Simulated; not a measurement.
Amorphous Si₆₄Ge₃₂, 96 atoms at 3.27 g/cm³, one PBE-relaxed geometry, zone centre. Methods: PBE, scalar-relativistic without spin-orbit coupling; r2SCAN, scalar-relativistic without spin-orbit coupling. Plane waves to 420 eV (r2SCAN 500 eV). So small a spacing is comparable to the bands' dispersion over the mesh, so it is a value of this cell and k-point. The higher rungs were started with moments on some atoms, which died out.

It comes from a melt-quench run on a machine-learned potential (CHGNet), relaxed afterwards by DFT. The hot cell started wider than the set density and was brought back towards it in steps. It is the lowest in DFT energy of 4 quenches. It is a model cell: composition and starting density were chosen by hand, and all elements were melted together. No dispersion term was used. Its density started from a set value of 3.27 and ended at 3.27 g/cm³. The quench (nominally 52 K/ps over its main leg) was far faster than any real one, so the model tends to hold more defects than a real film. Values belong to this one cell and scatter from quench to quench. The volume was held where the preparation left it and the shape relaxed, at a PBE pressure of -0.1 GPa (tension).

The relaxation ran on one k-point at (1/4, 1/4, 1/4). At PBE the gap is 0.12 eV on a 2×2×2 Γ-centred mesh, and the spacing at the zone centre alone 0.36 eV.

What zone-centre spacing does r2SCAN give, roughly?

0.43 eV (+0.07 eV against PBE).

The highest filled and the lowest empty state spread over these numbers of atoms (participation numbers): PBE: 55.2 and 41.2; r2SCAN: 47.6 and 37.0.
